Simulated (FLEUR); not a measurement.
Input and output of a self-consistent single point for ZnIr (P-6m2, 2 atoms in the cell) (FLEUR).

Method of the run: LDA (Perdew-Zunger), all-electron FLAPW (FLEUR), scalar-relativistic valence with spin-orbit coupling in second variation (FLEUR).

```xyz
2
Lattice="2.7772 0.0000 0.0000 -1.3886 2.4051 0.0000 0.0000 0.0000 4.1639" Properties=species:S:1:pos:R:3 pbc="T T T"
Zn     1.3886     0.8017     2.0819
Ir     0.0000     0.0000     0.0000
```

Reference input (self-consistent single point, DFT, LDA (Perdew-Zunger), all-electron FLAPW (FLEUR), scalar-relativistic valence): Kmax = 4.4 1/bohr; GmaxXC = 15.4 1/bohr; xcFunctional = pz; jspins = 1; l_soc = F; mode = hist; fermiSmearingEnergy = 0.00367493 Htr; mesh (inpgen div1-3) = 18 18 11; inpgen gamma flag = true; Gmax = 15.4 1/bohr; numbands = 0; maxIterBroyd = 25. This run's input differs from it in these lines:

```diff
@@ -16,2 +16,3 @@
 &kpt div1=18 div2=18 div3=11 gamma=t /
+&soc 0.0 0.0 /
 &end /
@@ -29,5 +30,5 @@
       <magnetism jspins="1"/>
-      <soc l_soc="F" theta="0.0" phi="0.0" spav="F"/>
+      <soc l_soc="T" theta="0.0" phi="0.0" spav="F"/>
       <expertModes spex="0" secvar="F"/>
-      <geometryOptimization l_f="T" forcealpha="1.0" forcemix="BFGS" epsdisp="0.00001" epsforce="0.00001"/>
+      <geometryOptimization l_f="F" forcealpha="1.0" forcemix="BFGS" epsdisp="0.00001" epsforce="0.00001"/>
       <ldaU l_linMix="F" mixParam="0.05" spinf="1.0"/>
```

Output, abridged:

```
 Iteration:     1   Distance:      15.96697827 me/bohr^3
 Iteration:     2   Distance:      13.20732216 me/bohr^3
 Iteration:     3   Distance:       8.95007811 me/bohr^3
 Iteration:     4   Distance:       5.81718620 me/bohr^3
 Iteration:     5   Distance:       3.16584708 me/bohr^3
   [... 7 lines left out ...]
 Iteration:    13   Distance:       0.00112107 me/bohr^3
 Iteration:    14   Distance:       0.00024850 me/bohr^3
 Iteration:    15   Distance:       0.00013951 me/bohr^3
 Iteration:    16   Distance:       0.00000973 me/bohr^3
 Run finished successfully
 Stop message:
   all done

[file out, last iteration]
             iter=     16
[...]
          total density-effective poten   -3.4127959739E+04
          total charge density-energy d   -4.0805908983E+02
 Updated energy parameters for spin:           1
[...]
 fermi energy and band-weighting factors:
   [... 8 lines left out ...]

[...]
FERMIE:
          first approx. to ef    (T=0)  :   0.486892 htr   (energy of the highest occ. eigenvalue)
          number of occ. states  (T=0)  :      17803
          first approx. to seigv (T=0)  :  -3.359421 htr
          sum of weights of occ. states :  27.001122
          sum of semicore charge        :   0.000000 e
FERHIS:  Fermi-Energy by histogram:
          bandgap                     :   0.000000 htr
   [... lines left out ...]
          charge neutrality (T=0)     :   0.002245    (zero if the highest occ. eigenvalue is "entirely" occupied)
     EF_NEWTON:  Adjust Fermi-Energy by Newton-Method.
 Direct bandgap for spin            1 :    1.3702715903171070E-003  Htr
 ---->    free energy=                    -19641.6057428468 htr
   [... lines left out ...]
 TOTAL FORCE FOR ATOM TYPE=  2  X=  0.000   Y=  0.000   Z=  0.000
                       FX_TOT= 0.000000 FY_TOT= 0.000000 FZ_TOT= 0.000000
No new postions, force convergence required= 0.00001; max force distance= 0.00000
---->    distance of charge densities for spin  1                 it=   16:     0.000010 me/bohr**3
GENERALIZED ANDERSON MIXING: alpha=   0.05000 History-length=15
     ******* it= 16  is completed********
```

The run converged in 16 iterations. 

The starting cell comes from a database of computed structures (which also holds hypothetical and non-ambient phases and stackings), without a prior relaxation at this level. Values depend on the basis (sphere radii, cutoffs, local orbitals), which need not be converged. The log's line on a gap gives a spacing of levels on this mesh, which the program prints for metals too.

Cost on one core of a shared machine: roughly 7 min.
